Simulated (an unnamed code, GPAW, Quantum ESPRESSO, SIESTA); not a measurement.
**Code comparison for HfCo (P1, 2 atoms in the cell)**

Self-consistent single point.

```
CELL_PARAMETERS angstrom
      3.16315     0.00000     0.00000
      0.00000     3.16315     0.00000
      0.00000     0.00000     3.16315
ATOMIC_POSITIONS crystal
  Hf 0.01533 0.99063 0.01270
  Co 0.48467 0.50937 0.48730
```
Moments meant for the start (each program seeds them in its own way; μB, in the order of the atoms Hf Co): 0.0 3.0.

All programs got the same cell, k-point mesh and kind of occupations, and the same starting moments (in the unnamed code's words: kpoints.mp_grid.grid = 6 6 6; magnetization.spin_polarized = true; scf.occupations.method = gaussian; scf.occupations.width = 0.136 eV); potentials, basis and cutoffs are each program's usual ones.

```
code                                                                                                                                 model  pressure (GPa)  largest force (eV/Å)  k-points       cutoff
----------------  ------------------------------------------------------------------------------------------------------------------------  --------------  --------------------  --------  -----------
GPAW                                                                         LDA (Perdew-Wang 92), GPAW PAW datasets LDA (gpaw-data 1.0.1)          -12.30                 0.402       112       850 eV
Quantum ESPRESSO                                                                       LDA (PZ), GBRV 1.5 ultrasoft (LDA) pseudopotentials          -12.96                 0.391       112        50 Ry
unnamed                                                                                                LDA (PW92), PAW files made with PBE          -12.56                 0.392       112       420 eV
SIESTA            LDA PW92, numerical atomic orbitals DZP, PseudoDojo LDA standard norm-conserving potentials (rewritten from UPF to PSML)          -18.32                 0.277       132  grid 400 Ry
```

The spread over the programs that give each value: pressure within 6.02 GPa; largest force within 0.125 eV/Å.

The starting cell comes from a database of computed structures (which also holds hypothetical and non-ambient phases and stackings), without a prior relaxation at this level. Its atoms were displaced at random from the sites of space group no. 221. On the unnamed code's run: Spin-orbit coupling is off. The starting moments vanished: the run ended non-magnetic, which need not be the lowest state. The program warned that a starting moment was not kept. In the base run, with a pressure of about -12 GPa the cell is away from its equilibrium volume at this level. Without a gap this mesh is coarse (it stands for a supercell whose shortest vector is 19 Å).

Q: Why do the programs differ, and what cannot be compared?

A: Differences of this kind can come from the potentials, where these differ, and from what each basis and cutoff leave unconverged. The valence holds different numbers of electrons (GPAW 21, Quantum ESPRESSO 29, the unnamed code 43, SIESTA 29). The zero of total energies and Fermi levels follows the potentials and each program's conventions, so they are not compared here. SIESTA uses small atom-centred bases, whose incompleteness enters pressures, forces and empty levels differently from a plane-wave cutoff. The unnamed code's pressure is given at a fixed set of plane waves, as the other plane-wave codes print theirs; with its correction for the finite basis it is -12.50 GPa. The same LDA comes in different parametrisations, which differ slightly. The programs reduce the same mesh by symmetry to different extents, which changes the work and not the result. In the pressure, SIESTA (by 5.76) lies more than 1 GPa from the median of the plane-wave programs. In the force vectors, SIESTA (by 0.117) lies more than 0.08 eV/Å from the median of the plane-wave programs.

The shared mesh is coarse (it stands for a supercell whose shortest vector is 19 Å), so the values are not converged in it.

Left out of this page: ABINIT (with a known weakness of the program); Elk (not drawn, or without a comparable value); FLEUR (stopped by limits of time or memory).

Keys are those of the unnamed code.
